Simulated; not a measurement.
# The (0001) surface of MgB2 in its 1x1 cell (cut with top plane Mg, bottom plane 2 B), outermost plane spacing 1.76 Å in the ideal cut

Computed with PBE (plane waves to 420 eV, PAW).

Set-up: 18 atoms, B12Mg6, 19.4 Å thick at the start; mesh 14x14x1; 0.1 eV smearing; dipole correction on; all atoms relaxed; held to the start's symmetry, so lower structures may exist; no spin, no spin-orbit, no U.

| Quantity | Result |
|---|---|
| surface energy (mean of two unlike faces) | 1.97 J/m^2 |
| surface energy before relaxation (mean of two unlike faces) | 1.98 J/m² |
| work function of the top face | 4.18 eV |
| energy released by relaxation | 0.013 eV |
| cost | very roughly 2.4 core-minutes |
